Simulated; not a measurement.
**CdSe: biaxial strain −2.06 %, plane normal [001], relaxed out of plane**

Base system: CdSe in the zinc blende structure (space group F-43m, No. 216; a = 6.196 Å). Axes: x, y, z lie along the cube axes.

Perturbation: compressive biaxial strain of 2.06 % in the plane normal to [001], as in epitaxy on a mismatched substrate; the out-of-plane cell vector and the atoms relax.

The values are results of PBE/PAW, without spin-orbit coupling, earlier PAW set, not measurements. Γ-centred 9×9×9 mesh, Fermi–Dirac width 0.05 eV.

The volume per atom drops by 0.42 Å³ to 29.32 Å³ and the space group goes from F-43m (No. 216) to I-4m2 (No. 119). The shortest interatomic distance shrinks by 0.011 Å (2.683 Å → 2.672 Å) and the energy grows by 3.4 meV/atom. The pressure (mean of the normal stresses, compression positive) grows by 0.61 GPa to 0.60 GPa and the band gap drops by 0.03 eV (0.49 eV → 0.46 eV). The gap character stays direct at Γ and the electron mass (principal values) goes from 0.052 mₑ (at Γ) to 0.050, 0.050, 0.060 mₑ (at Γ). The valence-band top at Γ (three highest levels, from the VBM) goes from 0.00, 0.00, 0.00 eV to 0.00, 0.00, -0.16 eV and the out-of-plane strain comes out as +2.78 %. The ratio −ε⊥/ε∥ amounts to 1.35 and the mean in-plane stress (compression positive) comes out as +0.9 GPa.

Final structure (turned so that z lies along the plane normal):

```xyz
2
Lattice="4.2913 0.0000 0.0000 0.0000 4.2913 0.0000 2.1456 -2.1456 3.1843" Properties=species:S:1:pos:R:3 pbc="T T T"
Se     2.1456     0.0000     1.5921
Cd     0.0000     0.0000     0.0000
```

Effective masses come from finite differences of ±0.01 Å⁻¹. One number stands for values within 4 % of each other. Stability against distortions was not tested. Labels are those of the standard path for the cell's own space group.
